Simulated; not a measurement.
CsCl-type MnPd, treated with LDA (PAW).

Settings: plane-wave cutoff 500 eV, 18×18×18 k mesh, Fermi–Dirac smearing 0.1 eV, spin-polarised start, scalar-relativistic PAW data made under PBE.

Cell (relaxed at this level):

```
MnPd
1.0
    3.02793     0.00000     0.00000
    0.00000     3.02793     0.00000
    0.00000     0.00000     3.02793
Mn Pd
1 1
Cartesian
  0.00000   0.00000   0.00000
  1.51397   1.51397   1.51397
```

Problem. Estimate the magnetic moment (largest site, within a sphere) that the calculation returns.

Solution. 
- magnetic moment (largest site, within a sphere): 3.70 μB

The run finds no gap.

Note: the order is ferromagnetic, the only one that a cell with one Mn allows for the Mn moments, and was assumed, whereas real MnPd orders antiferromagnetically in a tetragonal structure; the relaxation could not lower the start's symmetry, so the cell can be a saddle point above a distorted one; the volume lies 11 % below that of the published cell.

Moments are spin moments.

Computed values are for the static lattice.
